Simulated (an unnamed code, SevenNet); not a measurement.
For MoN (P6₃/mmc, No. 194, 8 atoms in the cell; start mp-1078389; a measured phase of this formula has another space group), the machine-learned potential SevenNet-l3i5 (trained on PBE and PBE+U data) gives:

| Quantity | Result |
|---|---|
| lattice parameter a | 2.870 Å |
| lattice parameter c | 11.453 Å |

Q: What does PBE-D3(BJ) (plane waves, PAW; the unnamed code) give for the same quantities?

A: 
- lattice constant a: 2.836 Å (drops by 1.2 %)
- lattice parameter c: 11.335 Å (falls by 1.0 %)

Changes are worked out from the printed values.

Unless a cell is named, each level is at its own relaxed cell (SevenNet-l3i5 10.22, PBE-D3(BJ) 9.87 Å³/atom).

The crystal itself was run without spin with PBE-D3(BJ); a magnetic state was not tried in these runs.

Caveats: the relaxation could not lower the start's symmetry, so the cell can be a saddle point above a distorted one (SevenNet-l3i5, PBE-D3(BJ)). The unnamed code's density-functional and Hartree–Fock values are scalar-relativistic unless marked +SOC, with PAW data made under PBE.

A start named mp-… is a Materials Project structure, which need not be a measured phase.
